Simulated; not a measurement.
**Ta(As,P): Ta4AsP3**

A 16-atom cell of Ta(As,P) started in the NbAs type structure, site fractions As 0.250, P 0.750, short-range order 0.00 in the first shell of the mixed sites (0 is random, a negative value favours unlike neighbours), space group Cm at the end.

The mixing enthalpy is taken against the end members in the NbAs type type (which need not be the stable form of TaAs and TaP), relaxed in the same cell and mesh.

Method: PBE (plane waves to 420 eV, PAW). No spin–orbit coupling; the runs are not spin-polarised. Its k-point mesh 5×5×5, Fermi–Dirac width 0.05 eV.

- volume per atom: 16.31 Å³
- P–Ta bonds: 2.547 Å on average, from 2.509 to 2.564 (36)
- As–Ta bonds: 2.609 Å on average, from 2.601 to 2.614 (12)
- mixing enthalpy per site of the mixed sublattice: 11 meV
- departure of the mean lattice parameter from Vegard's line: under 0.15 %, inside the noise of the relaxations

```xyz
16
Lattice="1.6798 -1.6872 -5.7530 -6.7191 0.0000 0.0000 0.0000 6.7493 -0.0002" Properties=species:S:1:pos:R:3 pbc="T T T"
Ta    -1.6258     5.0621     0.0260
Ta    -5.0944     5.0621     0.0258
Ta    -1.6257     1.6874     0.0261
Ta    -5.0944     1.6874     0.0259
Ta    -0.0066     5.0619    -2.8703
Ta    -3.3519     5.0620    -2.9389
Ta    -0.0066     1.6873    -2.8702
Ta    -3.3519     1.6873    -2.9388
P     -0.0017     3.3747    -0.9514
As    -3.3585     3.3748    -0.9596
P     -0.0017     0.0001    -0.9513
As    -3.3585     0.0001    -0.9595
P     -1.6689     0.0000    -3.8515
P     -5.0497     0.0001    -3.8070
P     -1.6689     3.3747    -3.8516
P     -5.0497     3.3747    -3.8071
```
